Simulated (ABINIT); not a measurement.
## ABINIT run on TaF3 (Pm-3m, 4 atoms in the cell): self-consistent single point

Method of the run: PBEsol, norm-conserving pseudopotentials (PseudoDojo nc-sr-04 PBEsol standard) (plane waves; ABINIT 10.0.3).

Input:

```
# TaF3, PseudoDojo nc-sr-04 PBEsol standard
pp_dirpath "./"
pseudos "Ta.upf, F.upf"
acell 7.8738273572 7.8738273572 7.8738273572
rprim
         1.0000000000    0.0000000000    0.0000000000
         0.0000000000    1.0000000000    0.0000000000
         0.0000000000    0.0000000000    1.0000000000
natom 4
ntypat 2
znucl 73 9
typat 1 2 2 2
xred
         0.0000000000    0.0000000000    0.0000000000
         0.0000000000    0.5000000000    0.0000000000
         0.5000000000    0.0000000000    0.0000000000
         0.0000000000    0.0000000000    0.5000000000
ecut 84 Ry
nsppol 2
spinat
      0 0 1
      0 0 0
      0 0 0
      0 0 0
occopt 7
tsmear 0.00999582
nband 24
kptopt 1
ngkpt 9 9 9
nshiftk 1
shiftk 0 0 0
nstep 60
toldfe 1.0e-09
prtwf 0
prtden 0
```

Log, with long lists cut:

```
 Symmetries : space group Pm -3 m (#221); Bravais cP (primitive cubic)

 -outvars: echo values of preprocessed input variables --------
            acell      7.8738273572E+00  7.8738273572E+00  7.8738273572E+00 Bohr
             ecut      4.20000000E+01 Hartree
              ixc     -116133
         kptrlatt        9    0    0      0    9    0      0    0    9
          kptrlen      7.08644462E+01
            natom           4
            nband          24
            ngfft          48      48      48
             nkpt          35
           nspden           2
           nsppol           2
            nstep          60
             nsym          48
           ntypat           2
           occopt           7
          spgroup         221
           spinat      0.0000000000E+00  0.0000000000E+00  1.0000000000E+00
                       0.0000000000E+00  0.0000000000E+00  0.0000000000E+00
                       0.0000000000E+00  0.0000000000E+00  0.0000000000E+00
                       0.0000000000E+00  0.0000000000E+00  0.0000000000E+00
           toldfe      1.00000000E-09 Hartree
           tsmear      9.99582000E-03 Hartree
            typat      1  2  2  2
             xred      0.0000000000E+00  0.0000000000E+00  0.0000000000E+00
                       0.0000000000E+00  5.0000000000E-01  0.0000000000E+00
                       5.0000000000E-01  0.0000000000E+00  0.0000000000E+00
                       0.0000000000E+00  0.0000000000E+00  5.0000000000E-01
            znucl       73.00000    9.00000

== DATASET  1 ==================================================================

 Real(R)+Recip(G) space primitive vectors, cartesian coordinates (Bohr,Bohr^-1):
 R(1)=  7.8738274  0.0000000  0.0000000  G(1)=  0.1270030  0.0000000  0.0000000
 R(2)=  0.0000000  7.8738274  0.0000000  G(2)=  0.0000000  0.1270030  0.0000000
 R(3)=  0.0000000  0.0000000  7.8738274  G(3)=  0.0000000  0.0000000  0.1270030
 Unit cell volume ucvol=  4.8815491E+02 bohr^3
 Angles (23,13,12)=  9.00000000E+01  9.00000000E+01  9.00000000E+01 degrees

 getcut: wavevector=  0.0000  0.0000  0.0000  ngfft=  48  48  48
         ecut(hartree)=     42.000   => boxcut(ratio)=   2.08961

12 -116133 3 -1 1432                          pspcod,pspxc,lmax,lloc,mmax
     nproj     2     2     2     2

12 -116133 2 -1 832                           pspcod,pspxc,lmax,lloc,mmax
     nproj     2     2     1     0

   1.23768650E+03                                ecore*ucvol(ha*bohr**3)

_setup2: Arith. and geom. avg. npw (full set) are    6346.830    6346.820

--- !BeginCycle
solver: {iscf: 7, nstep: 60, nline: 4, wfoptalg: 0, }
tolerances: {toldfe: 1.00E-09, }
...

     iter   Etot(hartree)     deltaE(h) residm    vres2    magn
 ETOT  1  -138.62219992353    -1.39E+02 2.29E-01 6.66E+02 0.840
 ETOT  2  -138.66160442622    -3.94E-02 3.54E-02 1.14E+03 0.743
 ETOT  3  -138.85058511885    -1.89E-01 8.75E-03 2.06E+01 0.960
 ETOT  4  -138.85129640756    -7.11E-04 7.03E-03 1.36E+01 0.997
 ETOT  5  -138.85227799790    -9.82E-04 2.44E-03 3.47E+00 1.205
 ETOT  6  -138.85340326955    -1.13E-03 3.94E-03 1.54E+00 1.442
   [... 14 lines left out ...]
 ETOT 21  -138.84983273886     3.97E-08 3.58E-07 4.36E-06 0.001
 ETOT 22  -138.84983273952    -6.54E-10 9.70E-08 1.33E-06 0.001
 ETOT 23  -138.84983273766     1.86E-09 4.48E-08 2.58E-07 0.000
 ETOT 24  -138.84983273763     2.93E-11 7.55E-08 1.09E-08 0.000
 ETOT 25  -138.84983273760     2.62E-11 3.62E-08 2.57E-10 0.000

 At SCF step   25, etot is converged :
  for the second time, diff in etot=  2.618E-11 < toldfe=  1.000E-09

 Cartesian components of stress tensor (hartree/bohr^3)
  sigma(1 1)=  2.33635153E-04  sigma(3 2)=  0.00000000E+00
  sigma(2 2)=  2.33635153E-04  sigma(3 1)=  0.00000000E+00
  sigma(3 3)=  2.33635153E-04  sigma(2 1)=  0.00000000E+00

 Integrated electronic and magnetization densities in atomic spheres:
 Radius=ratsph(iatom), smearing ratsm=  0.0000. Diff(up-dn)=approximate z local magnetic moment.
 Atom    Radius    up_density   dn_density  Total(up+dn)  Diff(up-dn)
    1   2.00000     4.607907     4.607914      9.215821    -0.000006
    2   2.00000     3.536802     3.536803      7.073605    -0.000000
    3   2.00000     3.536802     3.536803      7.073605    -0.000000
    4   2.00000     3.536802     3.536803      7.073605    -0.000000
  Sum:             15.218314    15.218322     30.436636    -0.000008
 Total magnetization (from the atomic spheres):            -0.000008
 Total magnetization (exact up - dn):                      -0.000012

 ----iterations are completed or convergence reached----

 reduced coordinates (array xred) for    4 atoms
       0.000000000000      0.000000000000      0.000000000000
       0.000000000000      0.500000000000      0.000000000000
       0.500000000000      0.000000000000      0.000000000000
       0.000000000000      0.000000000000      0.500000000000
 cartesian forces (eV/Angstrom) at end:
    1     -0.00000000000000    -0.00000000000000    -0.00000000000000
    2     -0.00000000000000    -0.00000000000000    -0.00000000000000
    3     -0.00000000000000    -0.00000000000000    -0.00000000000000
    4     -0.00000000000000    -0.00000000000000    -0.00000000000000
 frms,max,avg= 0.0000000E+00 0.0000000E+00   0.000E+00  0.000E+00  0.000E+00 e/A
 length scales=  7.873827357200  7.873827357200  7.873827357200 bohr
              =  4.166649981803  4.166649981803  4.166649981803 angstroms
 Fermi (or HOMO) energy (hartree) =   0.18651   Average Vxc (hartree)=  -0.30869
 Magnetization (Bohr magneton)=  1.17515091E-05
 Total spin up =  1.69999941E+01   Total spin down =  1.70000059E+01
 Eigenvalues (hartree) for nkpt=  35  k points, SPIN UP:
 kpt#   1, nband= 24, wtk=  0.00137, kpt=  0.0000  0.0000  0.0000 (reduced coord)
  -2.39752   -1.16785   -1.16785   -1.16785   -0.81193   -0.80203   -0.80203   -0.14535
  -0.14535   -0.14535   -0.10267   -0.10267   -0.10267   -0.09957   -0.09957   -0.09957
   0.15486    0.15486    0.15486    0.18686    0.24705    0.24705    0.45392    0.51382
      occupation numbers for kpt#   1
   1.00000    1.00000    1.00000    1.00000    1.00000    1.00000    1.00000    1.00000
   1.00000    1.00000    1.00000    1.00000    1.00000    1.00000    1.00000    1.00000
   1.00000    1.00000    1.00000    0.48043    0.00000    0.00000    0.00000    0.00000
 prteigrs : prtvol=0 or 1, do not print more k-points.

 Eigenvalues (hartree) for nkpt=  35  k points, SPIN DOWN:
 kpt#   1, nband= 24, wtk=  0.00137, kpt=  0.0000  0.0000  0.0000 (reduced coord)
  -2.39752   -1.16785   -1.16785   -1.16785   -0.81193   -0.80203   -0.80203   -0.14535
  -0.14535   -0.14535   -0.10267   -0.10267   -0.10267   -0.09957   -0.09957   -0.09957
   0.15486    0.15486    0.15486    0.18686    0.24705    0.24705    0.45392    0.51382
      occupation numbers for kpt#   1
   1.00000    1.00000    1.00000    1.00000    1.00000    1.00000    1.00000    1.00000
   1.00000    1.00000    1.00000    1.00000    1.00000    1.00000    1.00000    1.00000
   1.00000    1.00000    1.00000    0.48043    0.00000    0.00000    0.00000    0.00000
 prteigrs : prtvol=0 or 1, do not print more k-points.

--- !EnergyTerms
comment             : Components of total free energy in Hartree
kinetic             :  6.54704451596512E+01
hartree             :  4.92049952829659E+01
xc                  : -3.08562981650417E+01
Ewald energy        : -7.11360766160721E+01
psp_core            :  2.53543796138435E+00
local_psp           : -1.50699472341602E+02
non_local_psp       : -3.36403782047531E+00
internal            : -1.38845006539190E+02
'-kT*entropy'       : -4.82619841094161E-03
total_energy        : -1.38849832737601E+02
total_energy_eV     : -3.77829609751965E+03
band_energy         : -1.86604979371177E+01
...

-Cartesian components of stress tensor (GPa)         [Pressure= -6.8738E+00 GPa]
- sigma(1 1)=  6.87378237E+00  sigma(3 2)=  0.00000000E+00
- sigma(2 2)=  6.87378237E+00  sigma(3 1)=  0.00000000E+00
- sigma(3 3)=  6.87378237E+00  sigma(2 1)=  0.00000000E+00

 Calculation completed.
```

The run converged in 25 iterations.

The starting cell comes from a database of computed structures (which also holds hypothetical and non-ambient phases and stackings), without a prior relaxation at this level. The starting moments vanished: the run ended non-magnetic. This is not the lowest state at this level: early iterations that still carried a moment lie below the final energy, so the cycle settled on a higher, non-magnetic solution. The final energy, eigenvalues and stress belong to that solution. With a pressure of about -7 GPa the cell is away from the equilibrium volume of the non-magnetic state at this level.

Cost on one core of a shared machine: roughly 20 min.
